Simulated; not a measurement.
Consider this model of amorphous Si₃₀N₄₄Ge₃.

```yaml
crystal:
  lattice:
    - [9.32048, -0.10897, -0.18535]
    - [-0.10897, 9.59230, -0.04118]
    - [-0.18535, -0.04118, 9.63316]
  atoms:
    - { symbol: Si, position: [0.30548, 0.12490, 0.23016] }
    - { symbol: Si, position: [0.65717, 0.70439, 0.70896] }
    - { symbol: Si, position: [0.09384, 0.04126, 0.43177] }
    - { symbol: Si, position: [0.43188, 0.96500, 0.05320] }
    - { symbol: Si, position: [0.72505, 0.87604, 0.96988] }
    - { symbol: Si, position: [0.41349, 0.57178, 0.33660] }
    - { symbol: Si, position: [0.80435, 0.42500, 0.71984] }
    - { symbol: Si, position: [0.15053, 0.35833, 0.69249] }
    - { symbol: Si, position: [0.75579, 0.15001, 0.82387] }
    - { symbol: Si, position: [0.56089, 0.84771, 0.47341] }
    - { symbol: Si, position: [0.94172, 0.51461, 0.46702] }
    - { symbol: Si, position: [0.51427, 0.97039, 0.76022] }
    - { symbol: Si, position: [0.99025, 0.33489, 0.93882] }
    - { symbol: Si, position: [0.04944, 0.07154, 0.75507] }
    - { symbol: Si, position: [0.57907, 0.11080, 0.31323] }
    - { symbol: Si, position: [0.81634, 0.54361, 0.24183] }
    - { symbol: Si, position: [0.16311, 0.59064, 0.05337] }
    - { symbol: Si, position: [0.09680, 0.35063, 0.22316] }
    - { symbol: Si, position: [0.84867, 0.59897, 0.96233] }
    - { symbol: Si, position: [0.37332, 0.56182, 0.83024] }
    - { symbol: Si, position: [0.34849, 0.27039, 0.45814] }
    - { symbol: Si, position: [0.26924, 0.92171, 0.56956] }
    - { symbol: Si, position: [0.63840, 0.38277, 0.46414] }
    - { symbol: Si, position: [0.13617, 0.73200, 0.35364] }
    - { symbol: Si, position: [0.29546, 0.63514, 0.60587] }
    - { symbol: Si, position: [0.83468, 0.79723, 0.41807] }
    - { symbol: Si, position: [0.49088, 0.30503, 0.74277] }
    - { symbol: Si, position: [0.41626, 0.40639, 0.07928] }
    - { symbol: Si, position: [0.24075, 0.83135, 0.84243] }
    - { symbol: Si, position: [0.59448, 0.71375, 0.19784] }
    - { symbol: N, position: [0.41328, 0.12411, 0.38300] }
    - { symbol: N, position: [0.44646, 0.41121, 0.89647] }
    - { symbol: N, position: [0.64988, 0.85787, 0.80572] }
    - { symbol: N, position: [0.01739, 0.51439, 0.95826] }
    - { symbol: N, position: [0.45352, 0.92893, 0.59228] }
    - { symbol: N, position: [0.09175, 0.93324, 0.87246] }
    - { symbol: N, position: [0.22750, 0.51677, 0.71827] }
    - { symbol: N, position: [0.57773, 0.85126, 0.08265] }
    - { symbol: N, position: [0.71073, 0.77309, 0.55234] }
    - { symbol: N, position: [0.00456, 0.24984, 0.09806] }
    - { symbol: N, position: [0.49236, 0.73637, 0.34852] }
    - { symbol: N, position: [0.14782, 0.05494, 0.60567] }
    - { symbol: N, position: [0.28121, 0.67729, 0.94120] }
    - { symbol: N, position: [0.25742, 0.61142, 0.42754] }
    - { symbol: N, position: [0.82199, 0.31515, 0.86020] }
    - { symbol: N, position: [0.47314, 0.63465, 0.69494] }
    - { symbol: N, position: [0.22154, 0.78538, 0.66926] }
    - { symbol: N, position: [0.63803, 0.37322, 0.64332] }
    - { symbol: N, position: [0.41554, 0.23512, 0.13243] }
    - { symbol: N, position: [0.26845, 0.98040, 0.13148] }
    - { symbol: N, position: [0.52332, 0.12217, 0.13091] }
    - { symbol: N, position: [0.96990, 0.41270, 0.61432] }
    - { symbol: N, position: [0.45874, 0.41128, 0.41130] }
    - { symbol: N, position: [0.57308, 0.14420, 0.78035] }
    - { symbol: N, position: [0.19988, 0.90061, 0.40050] }
    - { symbol: N, position: [0.78998, 0.05065, 0.97259] }
    - { symbol: N, position: [0.32662, 0.28149, 0.63404] }
    - { symbol: N, position: [0.09907, 0.24450, 0.82227] }
    - { symbol: N, position: [0.98585, 0.69641, 0.45445] }
    - { symbol: N, position: [0.86151, 0.08564, 0.68953] }
    - { symbol: N, position: [0.92204, 0.98659, 0.39958] }
    - { symbol: N, position: [0.11597, 0.72050, 0.17052] }
    - { symbol: N, position: [0.98729, 0.46308, 0.29971] }
    - { symbol: N, position: [0.87384, 0.77745, 0.99370] }
    - { symbol: N, position: [0.65708, 0.96747, 0.38596] }
    - { symbol: N, position: [0.69942, 0.22603, 0.39874] }
    - { symbol: N, position: [0.38328, 0.94874, 0.87618] }
    - { symbol: N, position: [0.77484, 0.72288, 0.26128] }
    - { symbol: N, position: [0.75896, 0.50302, 0.41469] }
    - { symbol: N, position: [0.75386, 0.51294, 0.08140] }
    - { symbol: N, position: [0.17250, 0.21822, 0.34045] }
    - { symbol: N, position: [0.77611, 0.59002, 0.78805] }
    - { symbol: N, position: [0.23393, 0.44019, 0.13355] }
    - { symbol: N, position: [0.48300, 0.55683, 0.16965] }
    - { symbol: Ge, position: [0.04987, 0.87619, 0.06134] }
    - { symbol: Ge, position: [0.91596, 0.08184, 0.12006] }
    - { symbol: Ge, position: [0.78967, 0.08287, 0.50209] }
```

Methods: PBE, scalar-relativistic without spin-orbit coupling; r2SCAN, scalar-relativistic without spin-orbit coupling; HSE06, scalar-relativistic without spin-orbit coupling. Neutral PBE cell, which sets geometry, pressure and energy: sampling: a 2×2×2 Γ-centred mesh; Fermi-Dirac width 0.02 eV; no spin polarisation. Exact exchange is cut at the faces of this 9 Å cell, which leaves hybrid gaps a finite-size error.

It comes from a melt-quench run on a machine-learned potential (CHGNet), relaxed afterwards by DFT. N atoms were pushed apart under 1.9 Å during the dynamics, to hinder bonds among them. The hot cell started wider than the set density and was brought back towards it in steps. It is the lowest in DFT energy of 2 quenches. It is a model cell: composition and starting density were chosen by hand, and all elements were melted together. No dispersion term was used. Its density started from a set value of 3.15 and ended at 3.23 g/cm³. Cooling (nominally 380 K/ps over its main leg) ran many orders faster than in experiment, which tends to leave more defects and strain. Values belong to this one cell and scatter from quench to quench. Volume and shape were free in the relaxation.

Problem. Give the pressure, the energy against reference phases and the spacing of the highest filled and lowest empty levels.

Solution. 
| Property | Result |
|---|---|
| Pressure on a 2×2×2 Γ-centred mesh | 0.14 GPa |
| Largest force and stress component on that mesh (the relaxation ran on the zone centre alone) | 0.17 eV/Å and 0.2 GPa |
| Energy relative to beta Si3N4 + beta Ge3N4 (lowest mix at this level among the phases computed, not always the ambient ones) | 0.364 eV/atom |
| Level gap on a 2×2×2 Γ-centred mesh (PBE) | 0.42 eV |
| Level gap at the zone centre (PBE) | 0.55 eV |
| Level gap at the zone centre (r2SCAN) | 0.69 eV |
| Level gap at the zone centre (HSE06) | 1.45 eV |

Problem. At PBE and the zone centre, how localised are the states just below and above the Fermi level (participation number: the atoms over which a state spreads)?

Solution. The highest filled state is spread over 5.3 atoms' worth, largest on N70, with weights by element (charge in smoothed Voronoi cells) N 0.89, Si 0.11, Ge 0.01. The lowest empty state is spread over 6.9 atoms' worth, largest on Ge76, with weights by element (charge in smoothed Voronoi cells) N 0.47, Ge 0.46, Si 0.08.

At PBE the levels at both edges of the gap are localised (band-tail or defect states).

Neighbours within Si-Si 2.60 Å, Si-N 2.14 Å, Si-Ge 2.70 Å, N-N 1.70 Å, N-Ge 2.29 Å, Ge-Ge 2.81 Å count as bonded. Two cations that share two anions don't count as bonded, nor two that share one unless they lie closer than Si-Si 2.38 Å, Si-Ge 2.47 Å, Ge-Ge 2.57 Å.

Added carriers, by PBE, scalar-relativistic without spin-orbit coupling on the zone centre alone. Charged cells keep the cell fixed and stand in a uniform background, with no image correction, at a width of 0.01 eV; where the count is odd the moment is locked at 1 μB, unless the neutral cell bore moments. Each starts from the undistorted neutral geometry alone. PBE's self-interaction favours spread-out carriers, so it can miss traps that a hybrid finds.

Problem. What happens at PBE when the cell takes an extra electron and the atoms relax?

Solution. Relaxation lowers the charged cell by 0.47 eV. The largest moves are Ge76 0.29 Å, N61 0.20 Å, Ge75 0.14 Å, Si3 0.06 Å. The level that holds the added charge spreads over 10.5 atoms' worth, most on Ge76 (weight 0.23): a partly localised carrier. No bond crosses its cut-off with a change of over 0.15 Å. Made neutral again at that geometry, the cell lies +0.26 eV from the neutral start (a closed shell was imposed there, with levels 0.12 eV apart, so this is an upper bound).

Problem. What happens at PBE when the cell takes a hole and the atoms relax?

Solution. Relaxation lowers the charged cell by 0.22 eV. The largest moves are Ge75 0.17 Å, N70 0.12 Å, Si19 0.09 Å, Si30 0.08 Å. The level that was emptied spreads over 4.9 atoms' worth, most on N70 (weight 0.42): a localised (trapped) carrier, which neighbours of that atom can share. Bonds formed: N50-Ge75. Made neutral again at that geometry, the cell lies +0.30 eV from the neutral start (a closed shell was imposed there, with levels 0.12 eV apart, so this is an upper bound).

A PBE run started with 1 μB on atoms that lack a bond or may hold spare charge lost its moments; other starts weren't tried.
